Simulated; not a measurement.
The starting structures come from a database of crystals and need not be the phases stable at ambient conditions.

 Where the default PAW files enter, the runs use the earlier of the program's two default sets.

Consider the following.

```
BeSe
1.0
    3.65429     0.00000     0.00000
    0.00000     3.65429     0.00000
    1.82714     1.82714     2.58397
Be Se
1 1
Direct
  0.00000   0.00000   0.00000
  0.75000   0.25000   0.50000
```

Space group of this cell: F-43m, zinc blende. The cell is taken as given; by PBEsol its mean pressure is -1.7 GPa.

Calculation: PBEsol (plane waves, PAW).

The current runs along the normal of the first two printed vectors; no spin-orbit coupling. Scaled by the factor s: all lengths (ions clamped). Meshes 12×12×12 and 8×8 across the current in all rows.

| s | mean pressure (GPa) | slowest mid-gap decay constant κ (1/Å) |
|---|---|---|
| 0.98 | 3.2 | ? |
| 1.00 | -1.7 | 0.224 |
| 1.02 | -5.6 | 0.216 |

Task: Take the slope of the slowest mid-gap decay constant κ against ln s from the two given rows, extrapolate to s = 0.98, and say what the run there gives.

Result: Slope = (0.216 − 0.224) / ln 1.02 = -0.404 1/Å. The line gives 0.224 + (-0.404) × ln 0.98 = 0.232 1/Å. The run gives 0.230 1/Å, 0.002 1/Å under the line, 26 % of the predicted step.
